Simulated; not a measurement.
Stackings of PtS2 on GaS

Shifts are of the upper layer in fractions of its own cell; each row is held in its registry by symmetry or ends near it. The vacuum step is the top level less the bottom one. Sheets (PtS2 octahedral (1T); layers strained to one cell).

Calculation: PBE+D3(BJ) (plane waves to 420 eV, PAW). Scalar-relativistic, without spin–orbit coupling; PBE gaps are too small against experiment. A dipole correction is on.

```csv
registry and contact,space group,spacing (Å),energy over the lowest (meV/Å²),vacuum step (eV),PBE gap (eV)
"antiparallel, no shift; facing atoms over hollows or bridges",P3m1,2.85,0.2,+0.22,1.43
"antiparallel, shifted by (1/3,2/3); facing S atop S",P3m1,3.60,9.0,+0.06,1.49
"antiparallel, shifted by (2/3,1/3); facing atoms over hollows or bridges",P3m1,2.91,0.9,+0.08,1.40
"parallel, no shift; facing S atop S",P3m1,3.58,8.8,+0.06,1.49
"parallel, shifted by (1/3,2/3); facing atoms over hollows or bridges",P3m1,2.79,0.0,+0.21,1.40
"parallel, shifted by (2/3,1/3); facing atoms over hollows or bridges",P3m1,2.99,___,+0.08,1.43
```

What belongs in the gaps?


- parallel, shifted by (2/3,1/3); facing atoms over hollows or bridges, energy over the lowest (meV/Å²): 1.6
